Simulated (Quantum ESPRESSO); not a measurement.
Output of a Quantum ESPRESSO run (abridged):

```
     Message from routine setup:
     using ibrav=0 with symmetry is DISCOURAGED, use correct ibrav instead
     G-vector sticks info
     --------------------
     sticks:   dense  smooth     PW     G-vecs:    dense   smooth      PW
     Sum         777     777    241                20247    20247    3437

     bravais-lattice index     =            0
     lattice parameter (alat)  =       5.3873  a.u.
     unit-cell volume          =     191.6641 (a.u.)^3
     number of atoms/cell      =            2
     number of atomic types    =            2
     number of electrons       =        38.00
     number of Kohn-Sham states=           23
     kinetic-energy cutoff     =      85.0000  Ry
     charge density cutoff     =     340.0000  Ry
     scf convergence threshold =      1.0E-10
     mixing beta               =       0.3000
     number of iterations used =            8  plain     mixing
     Exchange-correlation= PBESOL
                           (   1   4  10   8   0   0   0)

     crystal axes: (cart. coord. in units of alat)
               a(1) = (   1.000000   0.000000   0.000000 )
               a(2) = (   0.000000   1.000000   0.000000 )
               a(3) = (   0.000000   0.000000   1.225792 )

     reciprocal axes: (cart. coord. in units 2 pi/alat)
               b(1) = (  1.000000  0.000000  0.000000 )
               b(2) = (  0.000000  1.000000  0.000000 )
               b(3) = (  0.000000  0.000000  0.815799 )

     ./Zn.upf
     Pseudo is Norm-conserving + core correction, Zval = 20.0
     Using radial grid of 1312 points,  6 beta functions with:

     ./Pt.upf
     Pseudo is Norm-conserving + core correction, Zval = 18.0
     Using radial grid of 1358 points,  8 beta functions with:

     atomic species   valence    mass     pseudopotential
     Zn               20.00    65.38000     Zn( 1.00)
     Pt               18.00   195.08400     Pt( 1.00)

     16 Sym. Ops., with inversion, found

   Cartesian axes

     site n.     atom                  positions (alat units)
         1        Zn     tau(   1) = (   0.5000000   0.5000000   0.6128958  )
         2        Pt     tau(   2) = (   0.0000000   0.0000000   0.0000000  )

     number of k points=    60  Fermi-Dirac smearing, width (Ry)=  0.0073
                       cart. coord. in units 2pi/alat
        k(    1) = (   0.0000000   0.0000000   0.0000000), wk =   0.0052083
        k(    2) = (   0.0000000   0.0000000   0.1359666), wk =   0.0104167
        k(    3) = (   0.0000000   0.0000000   0.2719331), wk =   0.0104167
   [... 57 lines left out ...]

     Dense  grid:    20247 G-vectors     FFT dimensions: (  32,  32,  40)

     Initial potential from superposition of free atoms

     starting charge      37.9997, renormalised to      38.0000

     Self-consistent Calculation

     iteration #  1     ecut=    85.00 Ry     beta= 0.30
     Davidson diagonalization with overlap
     ethr =  1.00E-02,  avg # of iterations =  3.0

     Threshold (ethr) on eigenvalues was too large:
     Diagonalizing with lowered threshold

     Davidson diagonalization with overlap
     ethr =  2.44E-04,  avg # of iterations =  1.5

     total energy              =    -679.02519791 Ry
     estimated scf accuracy    <       0.09512103 Ry

     iteration #  2     ecut=    85.00 Ry     beta= 0.30
     Davidson diagonalization with overlap
     ethr =  2.50E-04,  avg # of iterations =  2.0

     total energy              =    -679.03011467 Ry
     estimated scf accuracy    <       0.01263090 Ry

     iteration #  3     ecut=    85.00 Ry     beta= 0.30
     Davidson diagonalization with overlap
     ethr =  3.32E-05,  avg # of iterations =  2.0

     total energy              =    -679.03093935 Ry
     estimated scf accuracy    <       0.00256716 Ry

   [... 7 blocks of this kind left out ...]

     iteration # 11     ecut=    85.00 Ry     beta= 0.30
     Davidson diagonalization with overlap
     ethr =  2.40E-11,  avg # of iterations =  2.0

     total energy              =    -679.03083919 Ry
     estimated scf accuracy    <          1.3E-10 Ry

     iteration # 12     ecut=    85.00 Ry     beta= 0.30
     Davidson diagonalization with overlap
     ethr =  3.37E-13,  avg # of iterations =  2.2

     End of self-consistent calculation

          k = 0.0000 0.0000 0.0000 (  2523 PWs)   bands (ev):

  -105.2997 -78.1924 -59.6182 -59.6182 -59.6030 -32.2973 -32.2320 -32.2320
     9.7337  12.5309  12.5990  13.3779  13.3779  13.6281  15.6138  16.2662
    18.7598  18.7598  19.3292  22.6706  28.6524  28.6524  29.2635

          k = 0.0000 0.0000 0.1360 (  2531 PWs)   bands (ev):

  -105.2997 -78.1924 -59.6181 -59.6181 -59.6031 -32.3017 -32.2318 -32.2318
    10.1417  12.6275  12.6740  13.4051  13.4051  13.6401  15.5286  16.1032
    18.5063  18.5063  19.3105  21.0148  29.4364  29.4364  31.6216

   [... 58 blocks of this kind left out ...]

     the Fermi energy is    20.3245 ev

!    total energy              =    -679.03083919 Ry
     estimated scf accuracy    <          8.4E-11 Ry
     smearing contrib. (-TS)   =      -0.00112787 Ry
     internal energy E=F+TS    =    -679.02971132 Ry

     The total energy is F=E-TS. E is the sum of the following terms:
     one-electron contribution =    -303.09853886 Ry
     hartree contribution      =     172.26673499 Ry
     xc contribution           =     -91.87041992 Ry
     ewald contribution        =    -456.32748753 Ry

     convergence has been achieved in  12 iterations

     Forces acting on atoms (cartesian axes, Ry/au):

     atom    1 type  1   force =     0.00000000    0.00000000    0.00000000
     atom    2 type  2   force =     0.00000000    0.00000000    0.00000000

     Total force =     0.000000     Total SCF correction =     0.000000

          total   stress  (Ry/bohr**3)                   (kbar)     P=      -37.09
  -0.00027274   0.00000000   0.00000000          -40.12        0.00        0.00
   0.00000000  -0.00027274   0.00000000            0.00      -40.12        0.00
   0.00000000   0.00000000  -0.00021089            0.00        0.00      -31.02

   JOB DONE.
```

Write an input that gives this output.

Other spellings and defaults could give the same log, and not every line can be read from it. The input that was run (DFT, PBEsol, plane waves, PseudoDojo standard norm-conserving (PBESOL) pseudopotentials):

```fortran
&control
    calculation = 'scf'
    prefix = 'znpt'
    outdir = './tmp'
    pseudo_dir = './'
    tprnfor = .true.
    tstress = .true.
/
&system
    ibrav = 0
    nat = 2
    ntyp = 2
    ecutwfc = 85
    occupations = 'smearing'
    smearing = 'fermi-dirac'
    degauss = 0.0073499
/
&electrons
    conv_thr = 1.0d-10
    mixing_beta = 0.3
/
ATOMIC_SPECIES
Zn    65.3800  Zn.upf
Pt   195.0840  Pt.upf
ATOMIC_POSITIONS crystal
Zn    0.500000000    0.500000000    0.500000000
Pt    0.000000000    0.000000000    0.000000000
K_POINTS automatic
8 8 6  0 0 0
CELL_PARAMETERS angstrom
   2.850860000     0.000000000     0.000000000
   0.000000000     2.850860000     0.000000000
   0.000000000     0.000000000     3.494560000
```

The starting cell comes from a database of computed structures (which also holds hypothetical and non-ambient phases and stackings), without a prior relaxation at this level. Spin polarisation is off. With a pressure of about -4 GPa the cell is away from its equilibrium volume at this level.
